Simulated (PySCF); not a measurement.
PySCF 2.14.0, WB97X/def2-svp, df: Ga(Cl)(OH)2(NMe3) (CN(C)C.[OH][Ga]([OH])[Cl]), 19 atoms. The geometry is a generated start, not checked to be a minimum at this level.

* **task**: energy
* **method**: wb97x
* **basis**: def2-svp
* **two-electron scheme**: density fitting
* **mol.max_memory**: 3000 MB
* **mf.max_cycle**: 100
* **mf.init_guess**: minao (default)
* **mf.DIIS**: CDIIS (default)
* **mf.diis_space**: 8 (default)
* **mf.conv_tol**: 1e-09 (default)
* **mf.grids.level**: 3 (default)
* **basis functions**: 189
* **grid points**: 232096

```xyz
19

Ga    -0.8798     0.7745     1.1695
Cl    -0.0460     2.6783     1.5517
O     -0.5923    -0.4707     2.3899
H     -1.1068    -0.5171     3.1931
O     -2.4454     0.7420     0.3532
H     -3.0213     1.5010     0.3350
C      0.3689     0.7021    -1.5315
N      0.3396    -0.1288    -0.3341
C     -0.2563    -1.4230    -0.6427
C      1.6912    -0.3134     0.1795
H      0.9716     0.2381    -2.3199
H      0.7860     1.6797    -1.2840
H     -0.6509     0.8433    -1.8914
H     -0.2749    -2.0271     0.2633
H      0.3099    -1.9426    -1.4232
H     -1.2844    -1.2703    -0.9699
H      2.3232    -0.8320    -0.5497
H      2.1264     0.6597     0.4104
H      1.6412    -0.8935     1.1007
```

One run each on 2 threads, 1 BLAS thread. Values of level_shift (Hartree) tried: 0 (default), 0.1, 0.3, 1.

**Question.** How does the count of Fock builds change with level_shift (Hartree), and where is it least?

**Answer.** Fewest Fock builds, within one of each other: 0 (default) with 12, 0.1 with 13. The count rises to 25 at 1. All converge to one solution.

| level_shift (Hartree) | Fock builds | end |
|---|---|---|
| 0 (default) | 12 | same solution |
| 0.1 | 13 | same solution |
| 0.3 | 15 | same solution |
| 1 | 25 | same solution |
